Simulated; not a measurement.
## Cl on the 1x1 (101) surface of anatase TiO2 (cut with top plane O), one in a 2x1 cell, started at the site 'bridge O-O (span 2.8 Å)'

Host crystal: anatase TiO2, with a band gap (PBE, scalar-relativistic without spin-orbit coupling).

All values below come from r2SCAN, at the PBE geometry (plane waves to 500 eV, PAW).

Set-up: 37 atoms, 9.4 Å thick at the start under the adsorbate (thin: gaps and levels are the slab's own); mesh 3x4x1; 0.01 eV smearing; dipole correction on; single point; no symmetry held, on the structure that PBE left; spin-polarised, ending with about 1.0 μB a cell; orders that need a larger cell were not tried, no spin-orbit, no U, no dispersion correction. The program's check for a lower electronic state was not made. At the end it is bonded to Ti. In PBE it is, or lies within 0.03 eV of, the lowest of the starts that converged; the order may differ at this level.

- adsorption energy against ½ Cl2(g) at the same level = 0.74 eV
- gap of the slab on its k-mesh = 1.40 eV
- highest filled level below the top vacuum level = 8.12 eV
- change of the step from the bottom to the top vacuum level, against the clean slab = 0.33 eV
- height of the binding atom over the mean of the host atoms within 0.3 Å of the top one = 1.714 Å
- magnetic moment of the cell = 1.00 μB
- nearest host atoms of the binding atom = O at 2.35 Å, Ti at 2.55 Å, O at 3.16 Å
- note = in the relaxation the adsorbate left its starting site by 1.0 Å
- cost = roughly 21 core-minutes

A negative adsorption energy means that the adsorbate is more stable on the surface than in its reference.
